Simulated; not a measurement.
Cu on the 1x1 (110) surface of 3C silicon carbide (cut with top plane C + Si), one in a 2x2 cell, started at the site 'over C at depth 1.5 Å'

Host crystal: 3C silicon carbide, with a band gap (PBE, scalar-relativistic without spin-orbit coupling).

Calculation: PBE (plane waves to 420 eV, PAW).

Model: 49-atom slab, 7.7 Å thick at the start under the adsorbate (thin: gaps and levels are the slab's own), 3x3x1 mesh, Fermi-Dirac 0.01 eV, dipole correction, 24 atoms held, the rest relaxed; held to the start's symmetry, so lower structures may exist; spin-polarised, ending with about 0.1 μB a cell, a value that depends on the mesh; orders that need a larger cell were not tried, no spin-orbit, no U, no dispersion correction. The slab shows no gap over 0.04 eV on its mesh. At the end it is bonded to 2 C + 2 Si. In PBE it is, or lies within 0.03 eV of, the lowest of the starts that converged.

```yaml
adsorption energy against an atom of fcc Cu: 0.72 eV
work_function_of_the_top_face: 4.31 eV
change_of_the_step_from_the_bottom_to_the_top_vacuum_level_against_the_clean_slab: -0.77 eV
energy_released_by_relaxation: 1.45 eV
height of the binding atom over the mean of the host atoms within 0.3 Å of the top one: 1.095 Å
nearest_host_atoms_of_the_binding_atom: C at 2.15 Å, C at 2.15 Å, Si at 2.42 Å
largest_move_of_a_host_atom: 0.21 Å
note: in the relaxation the adsorbate left its starting site by 0.9 Å
cost: very roughly 30 core-minutes
```

A negative adsorption energy means that the adsorbate is more stable on the surface than in its reference.
